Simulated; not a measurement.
## A computed series for BaTiO3: response to strain

Take BaTiO₃ in the cubic perovskite structure (space group Pm-3m, No. 221; a = 3.970 Å) as the base.

Strains are applied to the cell and any free atomic positions relax.

Method: DFT with PBEsol, PAW potentials and a 420 eV plane-wave cutoff, without spin-orbit coupling.

Notes on the quantities. energy relative to the base: free energy F.

| isotropic strain (%) | energy relative to the base (meV/atom) |
|---|---|
| -1.78 | 21.3 |
| -0.36 | 0.8 |
| 0 | 0.0 |
| 3.45 | ? |
| 4.28 | 100.1 |

### Question
Fit ΔE = Aε² + Bε³ (ε in %) to the rows shown and predict the withheld row.

### Answer
Least squares on the printed values gives A = 6.35 and B = -0.21 meV/atom (largest residual 0.0 meV/atom); this predicts 67.1 meV/atom, and the run gives 66.9 meV/atom, 0.2 lower.

No phonon test of stability was made. All final runs are without spin polarisation. Many cubic perovskites are stable only at high temperature; tilts and polar distortions were not tested. This is not the structure that BaTiO3 has at room temperature and ambient pressure.
